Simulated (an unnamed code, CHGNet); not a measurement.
For 1T (CdI2-type) CaI2, the machine-learned potential CHGNet-r²SCAN (trained on r²SCAN data) gives:

```
Item                              Value
------------------------------  -------
equilibrium lattice constant a  4.612 Å
lattice parameter c             7.157 Å
```

**Question.** What does r²SCAN (unnamed code, PAW) give for the same quantities?

**Answer.** 
- lattice constant a: 4.518 Å (decreases by 2.0 %)
- lattice parameter c: 7.249 Å (increases by 1.3 %)

Changes are worked out from the printed values.

Unless a cell is named, each level is at its own relaxed cell (CHGNet-r²SCAN 43.95, r²SCAN 42.72 Å³/atom).

Caveats: the cell comes from a level without a dispersion term, which matters for the spacing of layers, chains or molecules (r²SCAN). The unnamed code's density-functional and Hartree–Fock values are scalar-relativistic unless marked +SOC, with PAW data made under PBE.
